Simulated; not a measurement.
Functionals compared on a slab of composition La (7 atoms a cell, 18.2 Å from the lowest to the highest atom), a constructed model, named by its composition alone, at the in-plane lattice given, in the program (plane waves, PAW). The structure was relaxed with PBE; the other rows are single points on it. Cutoff 420 eV (500 eV for r2SCAN).

End structure:

```xyz
7
Lattice="3.7740 0.0000 0.0000 1.8870 3.2684 0.0000 0.0000 0.0000 35.5000" Properties=species:S:1:pos:R:3 pbc="T T T"
La     0.0000     0.0000     8.0258
La     3.7740     2.1789    10.9495
La     0.0000     0.0000    14.0892
La     3.7740     2.1789    17.1290
La     0.0000     0.0000    20.1689
La     3.7740     2.1789    23.3084
La     0.0000     0.0000    26.2322
```

Set-up: 7 atoms; mesh 9x9x1; 0.1 eV smearing; dipole correction on; all atoms relaxed; held to the start's symmetry, so lower structures may exist; no spin, no spin-orbit, no U. These notes are the PBE run's.

```json
[
 {"functional": "PBE", "work function of the top face (eV)": "3.20", "rough cost of the single point": "–"},
 {"functional": "r2SCAN", "work function of the top face (eV)": "3.24", "rough cost of the single point": "very roughly 60 core-seconds"}
]
```

The program is a quantum-chemistry and plane-wave code.
